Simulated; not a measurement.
A bare Cu wire along [111], 13 atoms a period, stretched and compressed along its axis from its relaxed period of 5.924 Å, atoms relaxed at each length.

These are PBE (plane waves to 420 eV, PAW) values and carry that method's errors. Mesh 1×1×10. No spin polarisation. It repeats along c; a and b span vacuum. An idealised model, cut from the bulk lattice. Symmetry and one short period hold its shape; lower forms weren't sought. Buckling under compression is shut out by symmetry and the short period. Energies are free energies at a Fermi–Dirac width of 0.05 eV, from the unstrained cell.

```csv
strain (%),energy (meV a period),axial force (nN)
-3.0,+58,-1.04
-1.5,+15,-0.53
0.0,0,0.00
+1.5,+15,+0.54
+3.0,+59,+1.05
+6.0,+229,+1.94
```

The slope of the force at zero strain is 36 nN.
